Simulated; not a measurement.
Starting structure for the (111) surface of rock-salt NbN (a high-symmetry phase, unstable at 0 K and held by its symmetry) in its 1x1 cell (cut with top plane N, bottom plane N), outermost plane spacing 1.28 Å in the ideal cut (one of several cuts of this face), with 1 N a cell over the bulk's ratio.

```xyz
9
Lattice="3.1265 0.0000 0.0000 -1.5633 2.7077 0.0000 0.0000 0.0000 26.5000" Properties=species:S:1:pos:R:3 pbc="T T T"
N      1.5633     0.9026     8.1444
Nb     0.0000     1.8051     9.4208
N      0.0000     0.0000    10.6972
Nb     1.5633     0.9026    11.9736
N      0.0000     1.8051    13.2500
Nb     0.0000     0.0000    14.5264
N      1.5633     0.9026    15.8028
Nb     0.0000     1.8051    17.0792
N      0.0000     0.0000    18.3556
```

Method: PBE (plane waves to 420 eV, PAW).

Set-up: 9 atoms, N5Nb4, 10.2 Å thick at the start (thin: gaps and levels are the slab's own); mesh 14x14x1; 0.1 eV smearing; dipole correction on; all atoms relaxed; symmetry of the start imposed; no spin, no spin-orbit, no U.

Question: Which atoms move most when this structure relaxes, how far, and what energy is gained?

Answer: the energy falls by 1.94 eV. Moves over a fifth of the largest (Å, atoms counted from 1):

| atom | Δx | Δy | Δz |
|---|---|---|---|
| N1 | 0.00 | 0.00 | 0.26 |
| N9 | 0.00 | 0.00 | -0.26 |
| Nb2 | 0.00 | 0.00 | -0.12 |
| Nb8 | 0.00 | 0.00 | 0.12 |

Path of the relaxation:

```json
[
 {"step": "1", "E − E_final (eV)": "1.937", "largest force component (eV/Å)": "4.852"},
 {"step": "2", "E − E_final (eV)": "0.056", "largest force component (eV/Å)": "0.881"},
 {"step": "3", "E − E_final (eV)": "0.015", "largest force component (eV/Å)": "0.429"},
 {"step": "4", "E − E_final (eV)": "0.000", "largest force component (eV/Å)": "0.059"},
 {"step": "5", "E − E_final (eV)": "0.000", "largest force component (eV/Å)": "0.021"},
 {"step": "6", "E − E_final (eV)": "0.000", "largest force component (eV/Å)": "0.003"}
]
```
